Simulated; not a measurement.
Start from ZnS in the wurtzite structure (space group P6_3mc, No. 186).

```
ZnS
1.0
    3.84511     0.00000     0.00000
   -1.92255     3.32996     0.00000
    0.00000     0.00000     6.30566
Zn S
2 2
Direct
  0.66667   0.33333   0.99985
  0.33333   0.66667   0.49985
  0.66667   0.33333   0.62535
  0.33333   0.66667   0.12535
```

Cartesian axes are those of the cell as printed.

Calculations: PBE/PAW, scalar-relativistic without spin-orbit coupling.

Base values:

Electron mass: 0.16 mₑ along c, 0.18 mₑ across (at Γ)
Shortest interatomic distance: 235.7 pm
Valence-band top at Γ: 0.00, 0.00, -0.07 eV
Band gap: 2.08 eV

Perturbation: uniaxial strain ε_yy = +0.88 %, all other strain components held at zero, atoms relaxed at fixed cell.

Task: What does the calculation give for the electron mass, shortest interatomic distance, valence-band top at Γ and band gap after the change?

Result: The electron mass goes from 0.16 mₑ along c, 0.18 mₑ across (at Γ) to 0.16 mₑ along z, 0.18 mₑ across (at Γ); the shortest interatomic distance grows by 0.6 pm to 236.3 pm; the valence-band top at Γ (three highest levels, from the VBM) becomes 0.00, -0.04, -0.07 eV (base: 0.00, 0.00, -0.07 eV); the band gap falls by 0.05 eV (2.08 eV → 2.03 eV).

Effective masses come from finite differences of ±0.01 Å⁻¹. Whether these cells are dynamically stable was not tested.
